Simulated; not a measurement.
## A computed series for CsPbCl3: response to strain

Consider CsPbCl3 in the cubic perovskite structure (space group Pm-3m, No. 221; a = 5.521 Å). Axes: x, y, z lie along the cube axes.

Strains are applied to the cell and any free atomic positions relax; under biaxial strain the out-of-plane vector relaxes too.

All numbers come from plane-wave PAW DFT at the LDA level (unnamed code 420 eV), no SOC.

```csv
"biaxial strain, plane normal [111], relaxed out of plane (%)",out-of-plane strain (%)
0,0.00
0.5,?
1,-1.51
1.5,-2.26
2,-2.96
2.5,-3.67
```

Problem. Fit ε⊥ = −νε + γε² (strains in %) to the rows shown and predict the withheld row.

Solution. Least squares on the printed values gives ν = 1.55 (the biaxial Poisson response) and γ = 0.032 (largest residual 0.01 %); this predicts -0.77 %, and the run gives -0.76 %, in agreement.

No phonon test of stability was made. Many cubic perovskites are stable only at high temperature; tilts and polar distortions were not tested. This is not the structure that CsPbCl3 has at room temperature and ambient pressure.
